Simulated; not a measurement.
## A computed series for AlN: point defects

Start from a 24-atom supercell of AlN in the wurtzite structure (space group P6_3mc, No. 186; a = 3.130 Å, c = 5.017 Å) at its relaxed geometry.

One neutral defect a cell, atoms relaxed at fixed cell.

The values are results of Kohn–Sham DFT with the PBE functional, run with PAW and 420 eV plane waves, no SOC, earlier PAW set, not measurements.

```json
[
 {"variant": "perfect supercell", "total moment of the cell": "–", "pressure": "0.0 GPa", "largest displacement of a host atom from its site in the perfect cell": "–"},
 {"variant": "Al vacancy", "total moment of the cell": "3.0 μB", "pressure": "3.1 GPa", "largest displacement of a host atom from its site in the perfect cell": "0.22 Å"},
 {"variant": "Ga on a Al site, symmetric start", "total moment of the cell": "0.0 μB", "pressure": "1.7 GPa", "largest displacement of a host atom from its site in the perfect cell": "0.06 Å"},
 {"variant": "Sb on a N site", "total moment of the cell": "0.0 μB", "pressure": "19.1 GPa", "largest displacement of a host atom from its site in the perfect cell": "0.75 Å"},
 {"variant": "H interstitial (started 1.84 Å from the nearest host atom)", "total moment of the cell": "1.0 μB", "pressure": "1.7 GPa", "largest displacement of a host atom from its site in the perfect cell": "0.04 Å"},
 {"variant": "N interstitial (started 1.84 Å from the nearest host atom)", "total moment of the cell": "3.0 μB", "pressure": "6.7 GPa", "largest displacement of a host atom from its site in the perfect cell": "0.11 Å"}
]
```

Other magnetic orders, which the real material may have, were not ruled out. The cell is small, so the values are those of an ordered compound at a high defect concentration; dilute-limit values will differ. Defects with a symmetric start kept the site's symmetry and may sit on a saddle; the others started slightly shaken. Starting moments died away, wholly or in part, for Ga on a Al site and Sb on a N site; another magnetic solution may exist.
